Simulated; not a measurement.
GaAsO4 (P3₁21, No. 152) was calculated with PBE-D4 (plane waves, PAW).

Numerical settings: plane-wave cutoff 520 eV, scalar-relativistic PAW data made under PBE.

Computed at the level's own relaxed cell.

Estimate the equilibrium volume per atom, bulk modulus B0, equilibrium lattice constant a and c axis length that the calculation returns.


- equilibrium volume per atom = 13.61 Å³/atom
- bulk modulus B0 = 37.3 GPa
- equilibrium lattice constant a = 4.961 Å
- c axis length = 11.494 Å

Note: the relaxation could not lower the start's symmetry, so the cell can be a saddle point above a distorted one; the bulk modulus comes from volumes at which shape and atoms were relaxed.

Static lattice: no zero-point or thermal effects.

The result took about 2.6 core-hours (a rough figure).
